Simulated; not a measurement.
The reference is Li$_{2}$Se in the anti-fluorite structure (space group Fm-3m, No. 225; a = 6.0063 Å). Axes: x, y, z lie along the cube axes.

All numbers come from PBE (plane waves to 420 eV, PAW, without spin-orbit coupling).

Base values:

| Property | Value |
|---|---|
| Electron mass | 0.63 mₑ along k, 0.32 mₑ across (at X) |
| Band gap | 2.98 eV |

One thing is altered: biaxial strain +0.83 %, plane normal [111], relaxed out of plane (Cartesian); in-plane vectors clamped, the third vector and the atoms free.

**Question.** What does the calculation give for the out-of-plane strain after the change?

**Answer.** The out-of-plane strain is -0.35 %.

**Question.** How does this affect the energy relative to the base?

**Answer.** The energy rises by 0.6 meV/atom.

**Question.** What happens to the electron mass?

**Answer.** The electron mass is still 0.63 mₑ along k, 0.32 mₑ across (at X).

**Question.** What happens to the band gap?

**Answer.** The band gap drops by 0.02 eV to 2.96 eV.

Effective masses come from finite differences of ±0.01 Å⁻¹. Along k means along the line from Γ to the band edge. Whether these cells are dynamically stable was not tested.

The program is a code for electronic structure.
